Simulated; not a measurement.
Start from CdSe in the wurtzite structure (space group P6_3mc, No. 186; a = 4.302 Å, c = 7.021 Å). Axes: x lies along a and z along c of the hexagonal cell.

All numbers come from PBEsol (PAW; 420 eV plane waves; scalar-relativistic without spin-orbit coupling), earlier PAW set.

Before the change:

| Property | Value |
|---|---|
| Shortest interatomic distance | 4.975 bohr |
| Band gap | 0.54 eV |

One thing is altered: strain tensor (xx, yy, zz, yz, xz, xy) = (+0.06, −1.68, +0.42, +0.75, +0.33, +0.15) %, atoms relaxed at fixed cell.

**Question.** How does this affect the stress, shortest interatomic distance and band gap?

**Answer.** The stress (xx, yy, zz, yz, xz, xy; compression positive) amounts to (0.57, 1.03, 0.27, -0.18, -0.09, -0.05) GPa; the shortest interatomic distance drops by 0.027 bohr (4.975 bohr → 4.948 bohr); the band gap shrinks by 0.04 eV to 0.50 eV.

No phonon test of stability was made.
